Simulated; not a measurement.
Model: C(111) 1x1 surface, 12 top atoms, 3 bilayers, bottom bilayer H-capped and fixed, every top atom capped by H; cell 7.5 x 8.7 Å; about 5 Å thick over the host's atoms, 36 atoms held. All values below come from PBE-D3(BJ) (plane waves to 420 eV, PAW). k mesh 2 x 1 x 1. The slab states were run without spin polarisation. A thicker slab, a larger cell or a denser mesh can move such energies by a tenth of an eV or more. Each barrier is the saddle point's height over the relaxed start (climbing-image NEB, finished by a saddle search where needed); no vibrational corrections are included. The saddle order is not shown. The ends were relaxed from one prepared geometry each.

Structure at the top of the path for: the surface fragment of SiH4 exchanges a second ligand with a neighbouring C-H group, starting from the surface left by an earlier step (SiH4 exchanges a ligand with a surface C-H group and H2 forms), after H2 has left.

```yaml
crystal:
  lattice:
    - [7.54532, 0.00000, 0.00000]
    - [0.00000, 8.71259, 0.00000]
    - [0.00000, 0.00000, 23.00000]
  atoms:
    - { symbol: C, position: [0.99998, 0.99983, 0.29239] }
    - { symbol: C, position: [0.16913, 0.25380, 0.29218] }
    - { symbol: C, position: [0.16726, 0.08491, 0.27240] }
    - { symbol: C, position: [0.00090, 0.33346, 0.27041] }
    - { symbol: C, position: [0.16684, 0.08391, 0.20379] }
    - { symbol: C, position: [0.00011, 0.33321, 0.20302] }
    - { symbol: C, position: [0.00024, 0.16668, 0.18103] }
    - { symbol: C, position: [0.16673, 0.41660, 0.18072] }
    - { symbol: C, position: [0.00000, 0.16667, 0.11386] }
    - { symbol: C, position: [0.16667, 0.41667, 0.11386] }
    - { symbol: C, position: [0.16667, 0.25000, 0.09154] }
    - { symbol: C, position: [0.00000, 0.00000, 0.09154] }
    - { symbol: H, position: [0.16666, 0.24998, 0.04348] }
    - { symbol: H, position: [0.00000, 0.99998, 0.04348] }
    - { symbol: H, position: [0.99706, 0.99837, 0.34054] }
    - { symbol: H, position: [0.12562, 0.27034, 0.36651] }
    - { symbol: C, position: [0.99773, 0.50017, 0.29076] }
    - { symbol: C, position: [0.16665, 0.74948, 0.29192] }
    - { symbol: C, position: [0.16611, 0.58263, 0.27051] }
    - { symbol: C, position: [0.00012, 0.83328, 0.27069] }
    - { symbol: C, position: [0.16662, 0.58303, 0.20319] }
    - { symbol: C, position: [0.00006, 0.83330, 0.20334] }
    - { symbol: C, position: [0.99988, 0.66678, 0.18091] }
    - { symbol: C, position: [0.16671, 0.91691, 0.18122] }
    - { symbol: C, position: [0.00000, 0.66667, 0.11386] }
    - { symbol: C, position: [0.16667, 0.91667, 0.11386] }
    - { symbol: C, position: [0.16667, 0.75000, 0.09154] }
    - { symbol: C, position: [0.00000, 0.50000, 0.09154] }
    - { symbol: H, position: [0.16666, 0.74998, 0.04348] }
    - { symbol: H, position: [0.00000, 0.49998, 0.04348] }
    - { symbol: H, position: [0.99124, 0.50171, 0.33903] }
    - { symbol: H, position: [0.16647, 0.74991, 0.34003] }
    - { symbol: C, position: [0.33414, 0.99985, 0.29223] }
    - { symbol: C, position: [0.50151, 0.24864, 0.29044] }
    - { symbol: C, position: [0.50047, 0.08251, 0.27002] }
    - { symbol: C, position: [0.33417, 0.33218, 0.26902] }
    - { symbol: C, position: [0.50010, 0.08263, 0.20298] }
    - { symbol: C, position: [0.33371, 0.33295, 0.20245] }
    - { symbol: C, position: [0.33336, 0.16638, 0.18079] }
    - { symbol: C, position: [0.50020, 0.41675, 0.18080] }
    - { symbol: C, position: [0.33333, 0.16667, 0.11386] }
    - { symbol: C, position: [0.50000, 0.41667, 0.11386] }
    - { symbol: C, position: [0.50000, 0.25000, 0.09154] }
    - { symbol: C, position: [0.33333, 0.00000, 0.09154] }
    - { symbol: H, position: [0.49999, 0.24998, 0.04348] }
    - { symbol: H, position: [0.33333, 0.99998, 0.04348] }
    - { symbol: H, position: [0.33749, 0.99931, 0.34037] }
    - { symbol: H, position: [0.50337, 0.24661, 0.33828] }
    - { symbol: C, position: [0.33143, 0.49612, 0.29288] }
    - { symbol: C, position: [0.49969, 0.74972, 0.29237] }
    - { symbol: C, position: [0.49869, 0.58224, 0.27217] }
    - { symbol: C, position: [0.33326, 0.83315, 0.27080] }
    - { symbol: C, position: [0.49910, 0.58271, 0.20379] }
    - { symbol: C, position: [0.33332, 0.83313, 0.20340] }
    - { symbol: C, position: [0.33316, 0.66655, 0.18109] }
    - { symbol: C, position: [0.49996, 0.91641, 0.18085] }
    - { symbol: C, position: [0.33333, 0.66667, 0.11386] }
    - { symbol: C, position: [0.50000, 0.91667, 0.11386] }
    - { symbol: C, position: [0.50000, 0.75000, 0.09154] }
    - { symbol: C, position: [0.33333, 0.50000, 0.09154] }
    - { symbol: H, position: [0.49999, 0.74998, 0.04348] }
    - { symbol: H, position: [0.33333, 0.49998, 0.04348] }
    - { symbol: H, position: [0.49993, 0.75199, 0.34054] }
    - { symbol: C, position: [0.66679, 0.99965, 0.29164] }
    - { symbol: C, position: [0.83395, 0.24951, 0.29164] }
    - { symbol: C, position: [0.83376, 0.08303, 0.27060] }
    - { symbol: C, position: [0.66754, 0.33297, 0.27004] }
    - { symbol: C, position: [0.83363, 0.08306, 0.20326] }
    - { symbol: C, position: [0.66717, 0.33325, 0.20297] }
    - { symbol: C, position: [0.66689, 0.16651, 0.18083] }
    - { symbol: C, position: [0.83341, 0.41674, 0.18072] }
    - { symbol: C, position: [0.66667, 0.16667, 0.11386] }
    - { symbol: C, position: [0.83333, 0.41667, 0.11386] }
    - { symbol: C, position: [0.83333, 0.25000, 0.09154] }
    - { symbol: C, position: [0.66667, 0.00000, 0.09154] }
    - { symbol: H, position: [0.83333, 0.24998, 0.04348] }
    - { symbol: H, position: [0.66666, 0.99998, 0.04348] }
    - { symbol: H, position: [0.66594, 0.00030, 0.33981] }
    - { symbol: H, position: [0.83225, 0.24960, 0.33980] }
    - { symbol: C, position: [0.66673, 0.49914, 0.29196] }
    - { symbol: C, position: [0.83308, 0.74971, 0.29171] }
    - { symbol: C, position: [0.83194, 0.58361, 0.27008] }
    - { symbol: C, position: [0.66643, 0.83296, 0.27066] }
    - { symbol: C, position: [0.83278, 0.58331, 0.20301] }
    - { symbol: C, position: [0.66647, 0.83301, 0.20329] }
    - { symbol: C, position: [0.66606, 0.66656, 0.18106] }
    - { symbol: C, position: [0.83336, 0.91659, 0.18097] }
    - { symbol: C, position: [0.66667, 0.66667, 0.11386] }
    - { symbol: C, position: [0.83333, 0.91667, 0.11386] }
    - { symbol: C, position: [0.83333, 0.75000, 0.09154] }
    - { symbol: C, position: [0.66667, 0.50000, 0.09154] }
    - { symbol: H, position: [0.83333, 0.74998, 0.04348] }
    - { symbol: H, position: [0.66666, 0.49998, 0.04348] }
    - { symbol: H, position: [0.67015, 0.49783, 0.34011] }
    - { symbol: H, position: [0.83312, 0.74884, 0.33989] }
    - { symbol: Si, position: [0.26216, 0.42100, 0.37018] }
    - { symbol: H, position: [0.10232, 0.30057, 0.40870] }
    - { symbol: H, position: [0.40016, 0.34691, 0.40670] }
    - { symbol: H, position: [0.17891, 0.54518, 0.40591] }
```

- Forward barrier = 3.50 eV
- Backward barrier = 1.52 eV
- Steps of the saddle search = 3
- Barrier without the D3 term at these geometries = 3.51 eV
- Cost of this run = roughly 17 core-minutes
